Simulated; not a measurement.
Abridged output:

```
Relaxation: its limit of steps is 50 (relax.max_steps)
Pseudopotential: Ir, paw, valence charge 17
Pseudopotential: O, paw, valence charge 6
Crystal: 6 atoms, lattice volume = 64.170 Å³
Basis set: ecut = 420 eV, 1255 PW (Γ), exchange–correlation on 60×64×48 points (8 copies of the dense FFT grid, shifted against one another)
Bands: 35, of which v1, the nominal top of the filled ones, is band 29 counted from 1 (28 counted from 0)
Symmetry: 2 space group operations
k-points: 752 of 1500
Functional: x = pbe(κ = 0.804, μ = 0.2195149727645171), c = pbe(β = 0.06672455060314922)
SCF iter   1: F=—  HF=-26135.170912 eV  |F-HF|=—  |Δ(HF+E_count)|=         —  Δρ=4.28e-3  dr2=7.12e-3  ethr=1.77e-3  ⟨swp⟩=5.9  Hψ=99435  notcnv=0  defer=99
SCF iter   2: F=—  HF=-26135.172941 eV  |F-HF|=—  |Δ(HF+E_count)|=   2.03e-3  Δρ=1.70e-3  dr2=6.75e-4  ethr=1.23e-5  ⟨swp⟩=2.1  Hψ=48678  notcnv=0  defer=352
SCF 1 converged in 9 iterations: F = -26135.172749 eV  dr2 = 7.55e-11
relax step   1: F+E_penalty+E_count = -26135.17274929 eV  Δ(F+E_penalty+E_count) = +0.000e0 eV  max|allowed force component| = 4.787e-1 eV/Å  Δτ_max = 0.0000 Å  (9 SCF iters, accepted)
Crystal: 6 atoms, lattice volume = 64.170 Å³
SCF iter   1: F=—  HF=-26135.185707 eV  |F-HF|=—  |Δ(HF+E_count)|=         —  Δρ=2.91e-3  dr2=1.94e-3  ethr=3.29e-6  ⟨swp⟩=2.1  Hψ=78642  notcnv=0  defer=591
SCF iter   2: F=—  HF=-26135.185634 eV  |F-HF|=—  |Δ(HF+E_count)|=   7.26e-5  Δρ=5.65e-4  dr2=7.36e-5  ethr=3.29e-6  ⟨swp⟩=2.0  Hψ=47537  notcnv=0  defer=591
SCF 2 converged in 7 iterations: F = -26135.185481 eV  dr2 = 1.05e-10
relax step   2: F+E_penalty+E_count = -26135.18548090 eV  Δ(F+E_penalty+E_count) = -1.273e-2 eV  max|allowed force component| = 1.848e-1 eV/Å  Δτ_max = 0.0185 Å  (7 SCF iters, accepted)
Crystal: 6 atoms, lattice volume = 64.170 Å³
SCF iter   1: F=—  HF=-26135.188241 eV  |F-HF|=—  |Δ(HF+E_count)|=         —  Δρ=2.48e-3  dr2=7.63e-4  ethr=2.60e-5  ⟨swp⟩=2.8  Hψ=59541  notcnv=0  defer=596
SCF iter   2: F=—  HF=-26135.188263 eV  |F-HF|=—  |Δ(HF+E_count)|=   2.16e-5  Δρ=3.70e-4  dr2=3.20e-5  ethr=1.32e-6  ⟨swp⟩=2.0  Hψ=54077  notcnv=0  defer=596
SCF 3 converged in 6 iterations: F = -26135.188088 eV  dr2 = 1.74e-10
relax step   3: F+E_penalty+E_count = -26135.18808759 eV  Δ(F+E_penalty+E_count) = -2.607e-3 eV  max|allowed force component| = 8.901e-3 eV/Å  Δτ_max = 0.0140 Å  (6 SCF iters, accepted)
Crystal: 6 atoms, lattice volume = 64.170 Å³
[...]
Free energy (F): -26135.188137 eV
Internal energy: -26135.164009 eV  (E = F + TS)
E sigma→0 (E₀):  -26135.176073 eV
Entropy (-TS):   -0.024128 eV (-4.021 meV/atom)
Fermi energy:    14.430935 eV
--- Forces (eV/Å), atoms counted from 1 ---
  atom   1  Ir     0.00000000     0.00000000     0.00000000
  atom   2  Ir     0.00000000     0.00000000     0.00000000
  atom   3  O     -0.00191763     0.00225967    -0.00034532
  atom   4  O      0.00093940    -0.00058516     0.00261718
  atom   5  O     -0.00093940     0.00058516    -0.00261718
  atom   6  O      0.00191763    -0.00225967     0.00034532
--- Stress (GPa, compression-positive) ---
        4.963746       5.410952       2.051790
        5.410952       3.014857      -3.138591
        2.051790      -3.138591       6.585891
  P = ⅓ Tr σ = 4.8548 GPa (48.548 kbar)
--- Relaxed structure (4 steps of the walk, 4 accepted, 0 SCFs on fresh bases) ---
  atoms:
    - { symbol: Ir, position: [1.6150697631586344e-20, 4.216745568012353e-22, -2.2696906169107004e-20] }
    - { symbol: Ir, position: [0.5, 0.5000000000000001, 0.49999999999999994] }
    - { symbol: O, position: [0.30508372515668436, 0.31147028428575274, 0.0014049539782715306] }
    - { symbol: O, position: [0.8041771420313152, 0.18913251251253174, 0.4916426181161262] }
    - { symbol: O, position: [0.1958228579686847, 0.8108674874874684, 0.5083573818838739] }
    - { symbol: O, position: [0.6949162748433155, 0.6885297157142473, -0.001404953978271529] }
```

Problem. What was computed, and what are the main results?

Solution. IrO2, 6 atoms in the cell, with Kohn–Sham DFT with the PBE functional, run with PAW and 420 eV plane waves, without spin-orbit coupling. The last SCF converged to F = -26135.188137 eV, or -4355.8647 eV per atom, at a pressure of 4.85 GPa. The total energy compares only with runs of the same code, potentials and settings.

Without a gap, meshes like the base's 10×10×15 leave anisotropic stresses uncertain by several tenths of a GPa, and small strain energies with them. The cells carry an imposed strain or load. No phonon test of stability was made. No Hubbard U is applied, and correlation can decide whether such a compound is a metal. All final runs are without spin polarisation. The cell was made from IrO₂ in the rutile structure (space group P4_2/mnm, No. 136) by this change: strain tensor (xx, yy, zz, yz, xz, xy) = (−2.11, +1.34, −0.79, +1.43, −0.97, −1.24) %.

Keys are those of the program.
